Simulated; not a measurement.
## PbF2: strain along the normal

PbF2 (fluorite, Fm-3m, 18.007 Å³/atom at rest) under an equal strain ε in the (111) plane with the normal axis free, as in a coherent film. PBE in a plane-wave DFT program (PAW, default set), 420 eV, 10×10×10 Γ-centred mesh, Fermi-Dirac smearing 0.05 eV; ions are relaxed within the symmetry of each cell.

Here s stands for strain and y for normal strain.

| strain (%) | normal strain (%) |
|---|---|
| -1.25 | 1.46 |
| -0.83 | 0.95 |
| -0.42 | 0.48 |
| 0.00 | 0.00 |
| 0.42 | -0.47 |
| 0.83 | -0.92 |
| 1.25 | -1.37 |
| 2.50 | ? |

Problem. Using a straight line, estimate the missing y at s = 2.50 from the other rows, showing the fit.

Solution. Means: s 0, y 0.019. About the means, the sum of products is -5.4886 and the sum of squares of s is 4.8556; the slope is their ratio. Least squares gives y = 0.019 - 1.1304·s. Residuals (row less fit): 0.028, -0.007, -0.014, -0.019, -0.014, -0.001, 0.024; standard error 0.021 (degrees of freedom: 5). The slope, -1.13 ± 0.01, is the elastic response of the normal axis. At the withheld row, y = 0.019 - 1.1304 × 2.50 = -2.807%. The calculation gives -2.70%, 0.107% above the prediction (2.6 % of the range of y in the table). The row lies outside the fitted rows, so this is an extrapolation. From the scatter of the fitted rows alone, a prediction at this place has a standard error of 0.032%, so the miss is 3.3 times that.

One order more, fitted to all 13 runs of the series, follows each within 0.01, so the miss is the next term of a smooth law. PbF2 is here the β form. Rows are the converged runs of the series near zero and its far end; series whose fitted rows scatter by over a few per cent of the range, as at a crossing or softening among them, aren't shown in this form. Most that stay on the fit to the last digits aren't either.
